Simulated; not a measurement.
Base system: GaN (space group Pnma, No. 62; a = 6.065 Å, b = 3.295 Å, c = 5.409 Å).

Calculations: PBE (PAW; 420 eV plane waves; no SOC; not spin-polarised, so magnetism of the holes was not tested).

Base values:

Gap between the host's bands: 1.61 eV
Gap character: direct at Γ

The change: hole doping at 2.0×10^22 cm⁻³ (2.16 per cell), with a uniform compensating background at fixed cell and a 300 K Fermi–Dirac width.

### Question
What does the calculation give for the Fermi level from band edge after the change?

### Answer
The Fermi level relative to the doped band's edge (positive inside the band; to 0.05 eV) comes out as +0.50 eV.

### Question
Predict the new gap between the host's bands.

### Answer
The gap between the host's bands increases by 0.72 eV, from 1.61 eV to 2.32 eV.

### Question
How does this affect the largest internal atomic displacement?

### Answer
The largest internal atomic displacement comes out as 0.084 Å.

### Question
Estimate the effect on the gap character.

### Answer
The gap character stays direct at Γ.

Charged cell with a jellium background: band edges are those of the host's band count, and energies are not comparable with the neutral cell. Relaxations can't break the symmetry they start with, and stability was not tested. This is a hypothetical structure, not the ambient-pressure structure of GaN.
